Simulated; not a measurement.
This input is the reference run, BN in the zinc blende structure (space group F-43m, No. 216), computed with PBE, spin-orbit coupling left out:

Input:
```yaml
crystal:
  lattice:
    - [0, 1.8123419046, 1.8123419046]
    - [1.8123419046, 0, 1.8123419046]
    - [1.8123419046, 1.8123419046, 0]
  atoms:
    - { symbol: B, position: [0, 0, 0] }
    - { symbol: N, position: [0.25, 0.25, 0.25] }
basis: { ecutwfc: 420, ecutrho_ratio: 4, xc_grid: 2, fft_grid_basis: typed }
kpoints: { mp_grid: { grid: [16, 16, 16] } }
hamiltonian:
  xc: pbe
  dispersion: none
  pseudopotentials: { kind: paw }
scf: { occupations: { method: fermi_dirac, width: 0.05 }, convergence: { dr2_threshold: 0.0000000002 } }
output: { forces: true, stress: true }
checkpoint: { write: state.ck, write_every: 1000 }
```

Write the input for this change: compressive biaxial strain of 2.50 % in the plane normal to [111], as in epitaxy on a mismatched substrate; the out-of-plane cell vector and the atoms relax.


Input:
```yaml
crystal:
  lattice:
    - [2.4989625386, 0, 0]
    - [1.2494812693, 2.1641650415, 0]
    - [1.2494812693, -0.7213883472, 2.1188710751]
  atoms:
    - { symbol: B, position: [0, 0, 0] }
    - { symbol: N, position: [0.5, 0.25, 0.75] }
basis: { ecutwfc: 420, ecutrho_ratio: 4, xc_grid: 2, fft_grid_basis: typed }
kpoints: { mp_grid: { grid: [16, 16, 16] } }
hamiltonian:
  xc: pbe
  dispersion: none
  pseudopotentials: { kind: paw }
scf: { occupations: { method: fermi_dirac, width: 0.05 } }
relax: { f_tol: 0.005, max_steps: 50, cell: { stress_tol: 0.01, fix: [a, b, gamma] } }
output: { forces: true, stress: true }
checkpoint: { write: state.ck, write_every: 1000 }
```
This is the input that was run; other choices of cell and start would serve too.

No phonon test of stability was made.
